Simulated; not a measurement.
**PbTe, pressure series**

Start from PbTe in the rock salt structure (space group Fm-3m, No. 225).

```yaml
crystal:
  lattice:
    - [0.00000, 3.22104, 3.22104]
    - [3.22104, 0.00000, 3.22104]
    - [3.22104, 3.22104, 0.00000]
  atoms:
    - { symbol: Te, position: [0.50000, 0.50000, 0.50000] }
    - { symbol: Pb, position: [0.00000, 0.00000, 0.00000] }
```

Cell and atoms are relaxed at each pressure.

The values are results of PBEsol, no spin-orbit coupling, not measurements.

Candidates:
(a) pressure 0.9 GPa
(b) pressure 4.5 GPa
(c) pressure 9 GPa
(d) pressure 15 GPa
(e) pressure −2 GPa

For the base:

- Band gap = 0.65 eV

Q: Order them by band gap, highest first.

A: (e) pressure −2 GPa (0.75 eV), (a) pressure 0.9 GPa (0.60 eV), (b) pressure 4.5 GPa (0.44 eV), (c) pressure 9 GPa (0.26 eV), (d) pressure 15 GPa (zero)

Spin-orbit coupling, missing from these scalar runs, narrows the gap of PbTe strongly, by an amount comparable to the gap itself. The gap near zero pressure is therefore too large here, and the bands can invert at a lower pressure once the coupling is included, which can change the order. Load acts through the strain it causes; cell and atoms are relaxed under it. Whether these cells are dynamically stable was not tested. Competing high-pressure phases were not computed. All final runs are without spin polarisation. Gaps under 0.05 eV, about the width of the smearing, are given as zero.
